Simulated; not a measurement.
GaP (R3m), PBE with spin-orbit coupling, rigid bands: Condition of this run: biaxial stress in (111) of -2.8 GPa (compression positive) (the target of the relaxation). band gap 1.30 eV, N_c = 4.64e18 cm⁻³ and N_v = 8.89e18 cm⁻³ at 300 K, direction-averaged conductivity masses of 0.201 mₑ (electrons) and 0.340 mₑ (holes). Take k_BT = 0.02585 eV.

Question: Find the intrinsic carrier density and the intrinsic Fermi level.

Answer: n_i = √(N_c N_v) exp(−E_g/2k_BT) = 6.42e18 × exp(−25.14) = 7.7e7 cm⁻³. The level lies (k_BT/2) ln(N_v/N_c) = 8 meV from mid-gap (positive towards the conduction band). Each 0.1 eV added to the gap lowers n_i by a factor of 6.9.

Question: What built-in voltage has an abrupt junction with N_A = 1e17 and N_D = 1e17 cm⁻³, all dopants ionised?

Answer: V_bi = E_g/e − (k_BT/e) ln(N_c N_v/(N_A N_D)) = 1.30 − 0.02585 × 8.32 = 1.08 V. It follows the computed gap one for one.

Question: What thermal injection velocity √(2k_BT/πm) do these averaged masses give?

Answer: 1.20e7 cm/s for electrons and 9.23e6 cm/s for holes, a ratio of √(m_h/m_e) = 1.30, for dilute carriers. Under this stress both kinds of carrier conduct very differently along [111] and in the (111) plane, so the velocities in a real ballistic channel, and their ratio, depend on its direction.

Rigid, parabolic bands with the computed gap, which PBE underestimates, so that n_i comes out far too high and V_bi too low; masses take one relaxation time for all states. Geometry: cell and atoms relaxed with PBEsol.
